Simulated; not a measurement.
Output of an unnamed-code run (abridged):

```
WARN basis.ecutwfc = 420 eV, the default
WARN dft: RAYON_NUM_THREADS=1 ignored (pool sized by the plan → 1); use --threads N
Pseudopotentials: kind: paw
Pseudopotential: Ag, paw, valence charge 19
Pseudopotential: Ga, paw, valence charge 13
Pseudopotential: S, paw, valence charge 6
Crystal: 8 atoms, lattice volume = 155.138 Å³
Basis set: ecut = 420 eV, 3001 PW (Γ), exchange–correlation on 90×90×90 points (8 copies of the dense FFT grid, shifted against one another)
Bands: 53, of which v1, the nominal top of the filled ones, is band 44 counted from 1 (43 counted from 0)
Symmetry: 8 space group operations
Space group: I-42d (ITA 122), of the structure as read, at distance tolerance 5.4e-5 Å
k-points: 40 of 343 (time reversal used)
Initial density: superposition of atomic densities (neutral atoms: chi_scale 0, normalization atom), corrected by the library's trained network
Initial wavefunctions: pseudopotential atomic-orbital guess
Eigensolver: davidson
Functional: x = pbe(κ = 0.804, μ = 0.2195149727645171), c = pbe(β = 0.06672455060314922)
SCF iter   1: F=—  HF=-26358.411341 eV  |F-HF|=—  |Δ(HF+E_count)|=         —  Δρ=9.63e-4  dr2=8.05e-4  ethr=1.77e-3  ⟨swp⟩=6.3  Hψ=7725  notcnv=0
all-band conjugate gradients solve this SCF's bands
preconditioner: auto → Resta (q_TF=auto, 2.482 Å⁻¹)
SCF iter   2: F=—  HF=-26358.413168 eV  |F-HF|=—  |Δ(HF+E_count)|=   1.83e-3  Δρ=4.31e-4  dr2=2.05e-4  ethr=9.14e-7  ⟨swp⟩=3.0  Hψ=4540  notcnv=0
SCF iter   3: F=—  HF=-26358.413453 eV  |F-HF|=—  |Δ(HF+E_count)|=   2.85e-4  Δρ=1.90e-4  dr2=4.19e-5  ethr=2.33e-7  ⟨swp⟩=2.0  Hψ=3053  notcnv=0
SCF iter   4: F=—  HF=-26358.413602 eV  |F-HF|=—  |Δ(HF+E_count)|=   1.49e-4  Δρ=6.10e-5  dr2=5.48e-6  ethr=4.76e-8  ⟨swp⟩=2.0  Hψ=3328  notcnv=0
SCF iter   5: F=—  HF=-26358.413609 eV  |F-HF|=—  |Δ(HF+E_count)|=   7.09e-6  Δρ=2.27e-5  dr2=8.64e-7  ethr=6.23e-9  ⟨swp⟩=2.0  Hψ=3080  notcnv=0
SCF iter   6: F=-26358.413611 eV  HF=-26358.413611 eV  |F-HF|=4.89e-8  |Δ(HF+E_count)|=   1.87e-6  Δρ=4.43e-6  dr2=2.30e-8  ethr=1.14e-10  ⟨swp⟩=6.8  Hψ=9529  notcnv=0
SCF 1 converged in 6 iterations: F = -26358.413611 eV  dr2 = 2.30e-8
SCF converged after 6 iterations
Free energy (F): -26358.413611 eV
Harris-Foulkes:  -26358.413611 eV  (|F-HF|=4.89e-8)
Internal energy: -26358.413266 eV  (E = F + TS)
E sigma→0 (E₀):  -26358.413439 eV
Entropy (-TS):   -0.000345 eV (-0.043 meV/atom)
Fermi energy:    9.682354 eV
--- Per-component energies (eV) ---
  E_band       = -805.851302
  E_kinetic    = 1725.627154
  E_local      = -10954.915833  (includes V_loc(G=0)·N_el)
  E_nonlocal   = 1127.984625
  E_hartree    = 4954.530123
  E_xc         = -899.597593
  E_vxc        = -940.293677  (∫ρ·V_xc dr)
  E_paw        = -14188.338429  (= ΣΔE_a)
  E_vpaw       = -1673.312272  (= ΣTr[D̂ρ^β])
  E_aug_tail   = 0.000371  (compensation charges beyond the density's cutoff)
  E_ewald      = -8123.703684
  E_smearing   = -0.000345  (= −TS)
  E_closure    = -0.000000  (closes the sum)
  Σ components = -26358.413611   (vs F -26358.413611, Δ=0.00e0)
--- Forces (eV/Å), atoms counted from 1 ---
  atom   1  Ag    -0.00000000    -0.00000000     0.00000000
  atom   2  Ag    -0.00000000     0.00000000     0.00000000
  atom   3  Ga    -0.00000000    -0.00000000     0.00000000
  atom   4  Ga    -0.00000000     0.00000000     0.00000000
  atom   5  S     -0.00000000     1.59215134     0.00000000
  atom   6  S     -0.00000000    -1.59215134     0.00000000
  atom   7  S     -1.59215134     0.00000000     0.00000000
  atom   8  S      1.59215134     0.00000000     0.00000000
  max |Σ_I F_I| component: 2.22e-16 eV/Å
--- Stress (GPa, compression-positive) ---
       11.576495       0.000000       0.000000
        0.000000      11.576495       0.000000
       -0.000000       0.000000      10.554326
  P = ⅓ Tr σ = 11.2358 GPa (112.358 kbar)
  The stress holds the Pulay correction. Without it, at fixed plane waves, as pw.x and ABINIT print it: P = 11.1935 GPa
--- Band table (eV; the first three rows and the last of 40) ---
  k-point 0: bands = ["-82.3066", "-82.3065", "-45.8299", "-45.8271", "-45.8125", "-45.8125", "-45.8112", "-45.8112", "-6.2509", "-6.2509", "-6.2493", "-6.0410", "-6.0207", "-6.0207", "-5.9644", "-5.9521", "-5.9503", "-5.9300", "-5.4937", "-3.6913", [...]
  k-point 1: bands = ["-82.3066", "-82.3065", "-45.8298", "-45.8272", "-45.8124", "-45.8124", "-45.8113", "-45.8113", "-6.2583", "-6.2530", "-6.2436", "-6.0495", "-6.0387", "-6.0223", "-5.9625", "-5.9506", "-5.9502", "-5.9307", "-5.3538", "-3.7861", [...]
  k-point 2: bands = ["-82.3066", "-82.3065", "-45.8294", "-45.8277", "-45.8123", "-45.8122", "-45.8115", "-45.8114", "-6.2704", "-6.2594", "-6.2254", "-6.0977", "-6.0375", "-6.0261", "-5.9582", "-5.9503", "-5.9468", "-5.9330", "-5.0103", "-4.0055", [...]
  k-point 39: bands = ["-82.3066", "-82.3066", "-45.8286", "-45.8284", "-45.8127", "-45.8127", "-45.8111", "-45.8110", "-6.2618", "-6.2557", "-6.1891", "-6.1769", "-6.0128", "-6.0088", "-5.9657", "-5.9649", "-5.9337", "-5.9333", "-4.6481", [...]
```

The structure:

```xyz
8
Lattice="-2.6999 2.6999 5.3207 2.6999 -2.6999 5.3207 2.6999 2.6999 -5.3207" Properties=species:S:1:pos:R:3 pbc="T T T"
Ag     0.0000     2.6999     2.6603
Ag     0.0000     0.0000     0.0000
Ga     2.6999     0.0000     2.6603
Ga     0.0000     0.0000     5.3207
S      1.3499     1.3899    -1.3302
S      1.3499     1.3100     3.9905
S      4.0099     1.3499     1.3302
S     -1.3100     1.3499     6.6508
```

**Question.** Reconstruct the input of this run.

**Answer.** Other spellings and defaults could give the same log, and not every line can be read from it. The input that was run (DFT, PBE, plane waves, default PAW files):

Unnamed-code input:
```yaml
# GaAgS2
crystal:
  lattice:
    - [-2.699893, 2.699893, 5.320662]
    - [2.699893, -2.699893, 5.320662]
    - [2.699893, 2.699893, -5.320662]
  atoms:
    - { symbol: Ag, position: [0.750000, 0.250000, 0.500000] }
    - { symbol: Ag, position: [0.000000, 0.000000, 0.000000] }
    - { symbol: Ga, position: [0.250000, 0.750000, 0.500000] }
    - { symbol: Ga, position: [0.500000, 0.500000, 0.000000] }
    - { symbol: S, position: [0.132400, 0.125000, 0.507400] }
    - { symbol: S, position: [0.617600, 0.625000, 0.492600] }
    - { symbol: S, position: [0.375000, 0.867600, 0.992600] }
    - { symbol: S, position: [0.875000, 0.382400, 0.007400] }
kpoints:
  mp_grid: { grid: [7, 7, 7] }
hamiltonian:
  xc: pbe
  pseudopotentials: { kind: paw }
scf:
  occupations: { method: fermi_dirac, width: 0.1 }
output:
  forces: true
  eigenvalues: true
  stress: true
```

The starting cell was generated: these elements placed on a structure prototype, without a prior relaxation; it need not be a known phase or ordering of this composition. Its lattice was rescaled by a random factor within 2.5 % of one. With a pressure of about 11 GPa the cell is away from its equilibrium volume at this level. Forces in this geometry exceed 1 eV/Å. The unnamed code's pressure includes its estimate of the finite-basis (Pulay) stress.

The unnamed code is a program for electronic structure.
